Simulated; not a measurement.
Worked example: self-consistent single point of a defect of Zr (1 atoms in the cell) in the unnamed code.

Level of theory: LDA (PW92), default PAW files made with PBE (plane waves; the unnamed code).

The change in words: 2 x 1 x 1 supercell of body-centred cubic Zr (the high-temperature phase, not the hexagonal ground state), one of its two Zr atoms taken out, nothing relaxed, no spin polarisation; kpoints.mp_grid.grid: 13 13 13 → 7 13 13. Reference geometry:
```
Zr
1.0
   -1.79980     1.79980     1.79980
    1.79980    -1.79980     1.79980
    1.79980     1.79980    -1.79980
Zr
1
Cartesian
  0.00000   0.00000   0.00000
```

Reference input (self-consistent single point, DFT, LDA (PW92), plane waves, default PAW files made with PBE): basis.ecutwfc = 30.9 Ry; kpoints.mp_grid.grid = 13 13 13; hamiltonian.xc = lda; hamiltonian.pseudopotentials = {kind: paw} (the program's default PAW files); scf.occupations.method = fermi_dirac; scf.occupations.width = 0.0073 Ry. This run's input differs from it in these lines:

Unnamed-code input:
```diff
@@ -3,3 +3,3 @@
   lattice:
-    - [-1.79979900, 1.79979900, 1.79979900]
+    - [-3.59959800, 3.59959800, 3.59959800]
     - [1.79979900, -1.79979900, 1.79979900]
@@ -7,3 +7,3 @@
   atoms:
-    - { symbol: Zr, position_ang: [0.00000000, 0.00000000, 0.00000000] }
+    - { symbol: Zr, position_ang: [-1.79979900, 1.79979900, 1.79979900] }
 basis:
@@ -12,3 +12,3 @@
   mp_grid:
-    grid: [13, 13, 13]
+    grid: [7, 13, 13]
 hamiltonian:
```

Output, abridged:

```
SCF iter   1: F=—  HF=-4075.254082 eV  |F-HF|=—  |Δ(HF+E_count)|=         —  Δρ=7.85e-3  dr2=9.18e-2  ethr=1.77e-3  ⟨swp⟩=4.9  Hψ=17987  notcnv=0
all-band conjugate gradients solve this SCF's bands
preconditioner: auto → none
SCF iter   2: F=—  HF=-4075.240220 eV  |F-HF|=—  |Δ(HF+E_count)|=   1.39e-2  Δρ=4.54e-3  dr2=3.80e-2  ethr=7.65e-4  ⟨swp⟩=1.0  Hψ=5799  notcnv=0
   [... lines left out ...]
SCF iter   6: F=—  HF=-4075.231269 eV  |F-HF|=—  |Δ(HF+E_count)|=   1.43e-6  Δρ=1.57e-5  dr2=2.66e-7  ethr=5.17e-8  ⟨swp⟩=2.1  Hψ=3763  notcnv=0
SCF iter   7: F=-4075.231269 eV  HF=-4075.231269 eV  |F-HF|=3.21e-9  |Δ(HF+E_count)|=   4.74e-8  Δρ=2.12e-6  dr2=4.95e-9  ethr=8.33e-10  ⟨swp⟩=4.3  Hψ=9967  notcnv=0
the search or the solves at the SCF's close seem to have found levels that the self-consistency loop had missed (the run counts 2) …
SCF 1 converged in 7 iterations: F = -4075.231269 eV  dr2 = 4.95e-9
Free energy (F): -4075.231269 eV
Internal energy: -4075.146274 eV  (E = F + TS)
E sigma→0 (E₀):  -4075.188772 eV
Entropy (-TS):   -0.084996 eV (-84.996 meV/atom)
Fermi energy:    4.937221 eV
--- Forces (eV/Å), atoms counted from 1 ---
  atom   1  Zr     0.00000000    -0.00000000    -0.00000000
--- Stress (GPa, compression-positive) ---
      -13.706194       0.000142       0.000142
        0.000142      -9.238479       3.041589
        0.000142       3.041589      -9.238479
  P = ⅓ Tr σ = -10.7277 GPa (-107.277 kbar)
  The stress holds the Pulay correction. Without it, at fixed plane waves, as pw.x and ABINIT print it: P = -10.7319 GPa
```

The run converged in 7 iterations. Against the reference run the free energy goes up by 2.15 eV/atom. Half of the lattice sites are empty in this cell, so this is not the formation energy of an isolated vacancy, which needs a much larger supercell.

The starting cell comes from a database of computed structures (which also holds hypothetical and non-ambient phases and stackings), without a prior relaxation at this level. Its lattice was rescaled by up to half a per cent.

The mesh has a lower symmetry than the crystal, so small forces and shears that the space group forbids can appear.
